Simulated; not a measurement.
Results of LDA (plane waves, PAW) for chalcopyrite LiInTe₂.

Run with plane-wave cutoff 520 eV, 8×8×8 k mesh, Fermi–Dirac smearing 0.01 eV, scalar-relativistic PAW data made under PBE.

On both sides of the equilibrium volume: at 30.440 Å³/atom the pressure is 0.61 GPa and the direct gap at Γ 1.526 eV; at 31.683 Å³/atom they are -0.55 GPa and 1.439 eV. The fitted bulk modulus is 28.6 GPa.

**Question.** Work out the volume deformation potential of this gap and its pressure coefficient, in two ways.

**Answer.** a_V = dE_g/d ln V = (1.439 − 1.526)/ln(31.683/30.440) = -2.17 eV. Since dP = −B d ln V, dE_g/dP = −a_V/B = 76 meV/GPa. Straight from the pressures: (1.526 − 1.439)/(0.61 − (-0.55)) = 75 meV/GPa. At this level and over this range the gap at Γ widens under pressure.

Spin–orbit coupling is not included; with these elements it can move the gap by several tenths of an eV or more.
